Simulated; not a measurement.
Response to strain in HgS

The parent structure is HgS in the zinc blende structure (space group F-43m, No. 216; a = 5.992 Å). Axes: x, y, z lie along the cube axes.

Strains are applied to the cell and any free atomic positions relax; under biaxial strain the out-of-plane vector relaxes too.

Levels (PAW): PBE (420 eV, no SOC); PBEsol (420 eV, no spin-orbit coupling).

The base cell above is that of PBE; each level relaxes its own structures.

Notes on the quantities. energy relative to the base: free energy F.

```tsv
case	energy relative to the base, PBE	energy relative to the base, PBEsol
biaxial strain −2.03 %, plane normal [001], relaxed out of plane	+2.9 meV/atom	[?]
biaxial strain +0.64 %, plane normal [001], relaxed out of plane	+0.3 meV/atom	[?]
biaxial strain +2.07 %, plane normal [001], relaxed out of plane	+2.8 meV/atom	+2.7 meV/atom
biaxial strain +0.29 %, plane normal [110], relaxed out of plane	+0.1 meV/atom	+0.1 meV/atom
uniaxial strain ε_xx = −0.13 %	0.0 meV/atom	0.0 meV/atom
```

Question: Some entries are withheld; estimate them.

Answer: 
- biaxial strain −2.03 %, plane normal [001], relaxed out of plane, energy relative to the base, PBEsol: +2.8 meV/atom
- biaxial strain +0.64 %, plane normal [001], relaxed out of plane, energy relative to the base, PBEsol: +0.3 meV/atom

The two levels differ by at most about 0.1 meV/atom. They put the cases in the same order.

A biaxial case was relaxed in a doubled cell and then solved in the primitive one. The mesh was chosen for an insulator and is coarse for the gapless case. Whether these cells are dynamically stable was not tested. All final runs are without spin polarisation.
